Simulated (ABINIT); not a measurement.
## A self-consistent single point of Sc (P6_3/mmc, 2 atoms in the cell) with ABINIT

Level of theory: PBE, norm-conserving pseudopotentials (PseudoDojo nc-sr-05 PBE standard) (plane waves; ABINIT).

The input file:

```
# Sc, PseudoDojo nc-sr-05 PBE standard
pp_dirpath "./"
pseudos "Sc.upf"
acell 3*1.0
rprim
         3.1274967382   -5.4169832510    0.0000000000
         3.1274967382    5.4169832510    0.0000000000
         0.0000000000    0.0000000000    9.9588566768
natom 2
ntypat 1
znucl 21
typat 1 1
xcart
         1.6550000010    0.9555146961    1.3175000000
         1.6550000010   -0.9555146961    3.9525000000
      Angstrom
ecut 39 Ha
ixc 11
occopt 3
tsmear 0.1 eV
nband 16
kptopt 1
ngkpt 11 11 6
nshiftk 1
shiftk 0 0 0
nstep 50
tolvrs 1.0e-11
prtwf 0
prtden 0
prtvol 1
enunit 1
```

The program printed (abridged):

```
 Symmetries : space group P6_3/m m c (#194); Bravais hP (primitive hexag.)

 -outvars: echo values of preprocessed input variables --------
            acell      1.0000000000E+00  1.0000000000E+00  1.0000000000E+00 Bohr
             ecut      3.90000000E+01 Hartree
           enunit           1
              ixc          11
         kptrlatt       11    0    0      0   11    0      0    0    6
          kptrlen      5.97531401E+01
            natom           2
            nband          16
            ngfft          36      36      60
             nkpt          64
            nstep          50
             nsym          24
           ntypat           1
           occopt           3
            rprim      3.1274967382E+00 -5.4169832510E+00  0.0000000000E+00
                       3.1274967382E+00  5.4169832510E+00  0.0000000000E+00
                       0.0000000000E+00  0.0000000000E+00  9.9588566768E+00
          spgroup         194
           tolvrs      1.00000000E-11
           tsmear      3.67493254E-03 Hartree
            typat      1  1
             xred      3.3333333551E-01  6.6666666884E-01  2.5000000218E-01
                       6.6666666884E-01  3.3333333551E-01  7.5000000218E-01
            znucl       21.00000

== DATASET  1 ==================================================================

 Exchange-correlation functional for the present dataset will be:
  GGA: Perdew-Burke-Ernzerhof functional - ixc=11
 Citation for XC functional:
  J.P.Perdew, K.Burke, M.Ernzerhof, PRL 77, 3865 (1996)

 Real(R)+Recip(G) space primitive vectors, cartesian coordinates (Bohr,Bohr^-1):
 R(1)=  3.1274967 -5.4169833  0.0000000  G(1)=  0.1598723 -0.0923023  0.0000000
 R(2)=  3.1274967  5.4169833  0.0000000  G(2)=  0.1598723  0.0923023  0.0000000
 R(3)=  0.0000000  0.0000000  9.9588567  G(3)=  0.0000000  0.0000000  0.1004131
 Unit cell volume ucvol=  3.3743788E+02 bohr^3
 Angles (23,13,12)=  9.00000000E+01  9.00000000E+01  1.20000000E+02 degrees

 getcut: wavevector=  0.0000  0.0000  0.0000  ngfft=  36  36  60
         ecut(hartree)=     39.000   => boxcut(ratio)=   2.04728

12 -101130 2 -1 1662                          pspcod,pspxc,lmax,lloc,mmax
     nproj     2     2     2

   5.93146880E+02                                ecore*ucvol(ha*bohr**3)

 newkpt: prtvol=0 or 1, do not print more k-points.
_setup2: Arith. and geom. avg. npw (full set) are    3925.015    3925.006

--- !BeginCycle
solver: {iscf: 7, nstep: 50, nline: 4, wfoptalg: 0, }
tolerances: {tolvrs: 1.00E-11, }
...

     iter   Etot(hartree)      deltaE(h)  residm     vres2
 ETOT  1  -96.714632867835    -9.671E+01 1.131E-01 3.368E+01
 ETOT  2  -96.788045516853    -7.341E-02 2.242E-02 1.408E+01
 ETOT  3  -96.791324709323    -3.279E-03 6.391E-03 1.444E-01
 ETOT  4  -96.791415502947    -9.079E-05 7.278E-03 1.394E-02
 ETOT  5  -96.791429069644    -1.357E-05 3.906E-03 6.022E-04
 ETOT  6  -96.791431217062    -2.147E-06 3.652E-03 4.836E-05
   [... 5 lines left out ...]
 ETOT 12  -96.791431740990    -2.081E-10 1.421E-03 1.706E-09
 ETOT 13  -96.791431741048    -5.842E-11 5.798E-04 8.727E-10
 ETOT 14  -96.791431741066    -1.735E-11 8.169E-04 1.231E-11
 ETOT 15  -96.791431741072    -6.722E-12 3.268E-04 1.865E-11
 ETOT 16  -96.791431741076    -3.993E-12 4.266E-04 3.454E-12

 At SCF step   16       vres2   =  3.45E-12 < tolvrs=  1.00E-11 =>converged.

 Cartesian components of stress tensor (hartree/bohr^3)
  sigma(1 1)=  4.70051223E-06  sigma(3 2)=  0.00000000E+00
  sigma(2 2)=  4.70051236E-06  sigma(3 1)=  0.00000000E+00
  sigma(3 3)=  4.80476208E-05  sigma(2 1)=  0.00000000E+00

 ----iterations are completed or convergence reached----

 reduced coordinates (array xred) for    2 atoms
       0.333333335510      0.666666668843      0.250000002184
       0.666666668843      0.333333335510      0.750000002184
 cartesian forces (eV/Angstrom) at end:
    1     -0.00000000000000     0.00000000000000    -0.00000000000000
    2      0.00000000000000    -0.00000000000000    -0.00000000000000
 frms,max,avg= 2.7242826E-24 4.5334802E-24   0.000E+00  0.000E+00  0.000E+00 e/A
 length scales=  1.000000000000  1.000000000000  1.000000000000 bohr
              =  0.529177208590  0.529177208590  0.529177208590 angstroms
 Fermi (or HOMO) energy (eV) =   6.91593   Average Vxc (eV)=  -9.87538
 Eigenvalues (   eV  ) for nkpt=  64  k points:
 kpt#   1, nband= 16, wtk=  0.00138, kpt=  0.0000  0.0000  0.0000 (reduced coord)
 -42.54875  -42.48753  -21.35438  -21.02662  -21.02662  -20.96991  -20.96991  -20.95874
   1.81233    5.26039    7.33142    8.51166    8.51310    8.63316    8.92174    9.26999
 prteigrs : prtvol=0 or 1, do not print more k-points.

--- !EnergyTerms
comment             : Components of total free energy in Hartree
kinetic             :  3.54835654268772E+01
hartree             :  2.12066718391439E+01
xc                  : -1.61687742169658E+01
Ewald energy        : -6.32378200458768E+01
psp_core            :  1.75779576714158E+00
local_psp           : -8.05659419714545E+01
non_local_psp       :  4.73783538158887E+00
internal            : -9.67866678195456E+01
'-kT*entropy'       : -4.76392153079065E-03
total_energy        : -9.67914317410764E+01
total_energy_eV     : -2.63382880346542E+03
band_energy         : -1.43214637441088E+01
...

-Cartesian components of stress tensor (GPa)         [Pressure= -5.6340E-01 GPa]
- sigma(1 1)=  1.38293821E-01  sigma(3 2)=  0.00000000E+00
- sigma(2 2)=  1.38293825E-01  sigma(3 1)=  0.00000000E+00
- sigma(3 3)=  1.41360957E+00  sigma(2 1)=  0.00000000E+00

 Calculation completed.
```

The run converged in 16 iterations.

The starting cell has typed, rounded lattice constants, without a prior relaxation at this level.

Cost on one core of a shared machine: roughly 4 min.
